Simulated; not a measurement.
## A self-consistent single point of Li2ZrN2 (P-3m1, 5 atoms in the cell) with the unnamed code

Level of theory: LDA (PW92), default PAW files made with PBE (plane waves; the unnamed code).

This input was run:

Unnamed-code input:
```yaml
# Li2ZrN2
crystal:
  lattice:
    - [3.288145, 0.000000, 0.000000]
    - [-1.644072, 2.847617, 0.000000]
    - [0.000000, 0.000000, 5.450111]
  atoms:
    - { symbol: Li, position: [0.666667, 0.333333, 0.383570] }
    - { symbol: Li, position: [0.333333, 0.666667, 0.616430] }
    - { symbol: Zr, position: [0.000000, 0.000000, 0.000000] }
    - { symbol: N, position: [0.666667, 0.333333, 0.776900] }
    - { symbol: N, position: [0.333333, 0.666667, 0.223100] }
basis:
  ecutwfc: 420.0 eV
kpoints:
  mp_grid: { grid: [9, 9, 5] }
hamiltonian:
  xc: lda
  pseudopotentials: { kind: paw }
scf:
  occupations: { method: fermi_dirac, width: 0.02 eV }
output:
  forces: true
  eigenvalues: true
  stress: true
```

Log, with long lists cut:

```
WARN the atoms were moved onto the symmetric positions of the space group found under crystal.symmetry.tolerance 1.0e-5 (fractional …
WARN dft: RAYON_NUM_THREADS=1 ignored (pool sized by the plan → 1); use --threads N
Pseudopotentials: kind: paw
Pseudopotential: Li, paw, valence charge 3
Pseudopotential: Zr, paw, valence charge 12
Pseudopotential: N, paw, valence charge 5
Crystal: 5 atoms, lattice volume = 51.031 Å³
Basis set: ecut = 420 eV, 1003 PW (Γ)
Bands: 19, of which v1, the nominal top of the filled ones, is band 14 counted from 1 (13 counted from 0)
Symmetry: 12 space group operations
Space group: P-3m1 (ITA 164), of the structure as read, at distance tolerance 3.7e-5 Å
k-points: 50 of 405
PAW frozen core: Zr, regenerated for the run's functional, and the local potential with it
PAW frozen core: N, regenerated for the run's functional, and the local potential with it
Initial density: superposition of atomic densities (neutral atoms: chi_scale 0, normalization atom), corrected by the library's trained network
Initial wavefunctions: pseudopotential atomic-orbital guess
Eigensolver: davidson
Functional: x = slater, c = lda
SCF iter   1: F=—  HF=-5234.993335 eV  |F-HF|=—  |Δ(HF+E_count)|=         —  Δρ=1.21e-2  dr2=8.38e-2  ethr=1.77e-3  ⟨swp⟩=6.0  Hψ=4495  notcnv=0
all-band conjugate gradients solve this SCF's bands
preconditioner: auto → none
SCF iter   2: F=—  HF=-5234.968937 eV  |F-HF|=—  |Δ(HF+E_count)|=   2.44e-2  Δρ=3.57e-3  dr2=5.77e-3  ethr=2.99e-4  ⟨swp⟩=2.0  Hψ=1553  notcnv=0  defer=50
SCF iter   3: F=—  HF=-5234.966207 eV  |F-HF|=—  |Δ(HF+E_count)|=   2.73e-3  Δρ=9.17e-4  dr2=4.64e-4  ethr=2.06e-5  ⟨swp⟩=2.0  Hψ=1750  notcnv=0  defer=50
SCF iter   4: F=—  HF=-5234.966082 eV  |F-HF|=—  |Δ(HF+E_count)|=   1.25e-4  Δρ=2.66e-4  dr2=5.21e-5  ethr=1.66e-6  ⟨swp⟩=2.0  Hψ=1238  notcnv=0  defer=50
SCF iter   5: F=—  HF=-5234.966071 eV  |F-HF|=—  |Δ(HF+E_count)|=   1.11e-5  Δρ=8.24e-5  dr2=1.68e-6  ethr=1.86e-7  ⟨swp⟩=2.0  Hψ=1184  notcnv=0  defer=50
SCF iter   6: F=-5234.966071 eV  HF=-5234.966071 eV  |F-HF|=3.53e-9  |Δ(HF+E_count)|=   6.52e-8  Δρ=7.28e-6  dr2=1.70e-8  ethr=3.57e-10  ⟨swp⟩=6.6  Hψ=4473  notcnv=0
SCF 1 converged in 6 iterations: F = -5234.966071 eV  dr2 = 1.70e-8
SCF converged after 6 iterations
Free energy (F): -5234.966071 eV
Harris-Foulkes:  -5234.966071 eV  (|F-HF|=3.53e-9)
Internal energy: -5234.966071 eV  (E = F + TS)
E sigma→0 (E₀):  -5234.966071 eV
Fermi energy:    10.010557 eV
--- Per-component energies (eV) ---
  E_band       = -243.706071
  E_kinetic    = 640.537076
  E_local      = -1329.719758  (includes V_loc(G=0)·N_el)
  E_nonlocal   = 108.368540
  E_hartree    = 427.914612
  E_xc         = -303.652799
  E_vxc        = -374.194197  (∫ρ·V_xc dr)
  E_paw        = -3120.697963  (= ΣΔE_a)
  E_vpaw       = -144.524615  (= ΣTr[D̂ρ^β])
  E_aug_tail   = 0.000217  (compensation charges beyond the density's cutoff)
  E_ewald      = -1658.246485
  E_core_change = 0.530489  (= ΣΔE_core)
  E_smearing   = -0.000000  (= −TS)
  E_closure    = 0.000000  (closes the sum)
  Σ components = -5234.966071   (vs F -5234.966071, Δ=0.00e0)
--- Forces (eV/Å), atoms counted from 1 ---
  atom   1  Li     0.00000000    -0.00000000    -0.09002506
  atom   2  Li    -0.00000000     0.00000000     0.09002506
  atom   3  Zr     0.00000000     0.00000000     0.00000000
  atom   4  N     -0.00000000    -0.00000000     0.29090975
  atom   5  N      0.00000000     0.00000000    -0.29090975
  max |Σ_I F_I| component: 1.85e-17 eV/Å
--- Stress (GPa, compression-positive) ---
       -9.053028       0.000000       0.000000
        0.000000      -9.053028      -0.000000
        0.000000      -0.000000      -7.809531
  P = ⅓ Tr σ = -8.6385 GPa (-86.385 kbar)
  The stress holds the Pulay correction. Without it, at fixed plane waves, as pw.x and ABINIT print it: P = -9.0986 GPa
--- Band table (eV; the first three rows and the last of 50) ---
  k-point 0: bands = ["-38.6837", "-34.1208", "-33.9272", "-16.9649", "-16.4751", "-16.4751", "-4.0344", "-2.4468", "4.6434", "6.4251", "6.4251", "8.7968", "9.1782", "9.1782", "12.0549", "12.0549", "12.6775", "14.0735", "15.7961"]
  k-point 1: bands = ["-38.6836", "-34.1214", "-33.9267", "-16.9648", "-16.4750", "-16.4750", "-4.0103", "-2.4983", "4.9008", "6.4505", "6.4505", "8.3018", "9.1045", "9.1045", "12.0288", "12.0288", "12.8851", "14.4368", "16.0032"]
  k-point 2: bands = ["-38.6836", "-34.1224", "-33.9259", "-16.9646", "-16.4750", "-16.4750", "-3.9683", "-2.5833", "5.4944", "6.4939", "6.4939", "7.3987", "8.9870", "8.9870", "11.9866", "11.9866", "13.1762", "15.3005", "16.1764"]
  k-point 49: bands = ["-38.5916", "-34.0149", "-34.0149", "-17.0145", "-17.0145", "-16.7596", "-2.8449", "-2.8449", "6.0062", "6.0062", "6.2330", "7.1566", "7.2240", "7.2240", "12.6548", "13.2320", "13.2320", "15.1275", "17.0315"]
```

The run converged in 6 iterations.

The starting cell comes from a database of computed structures (which also holds hypothetical and non-ambient phases and stackings), without a prior relaxation at this level. Its lattice was rescaled by up to half a per cent. With a pressure of about -9 GPa the cell is away from its equilibrium volume at this level. The unnamed code's pressure includes its estimate of the finite-basis (Pulay) stress.
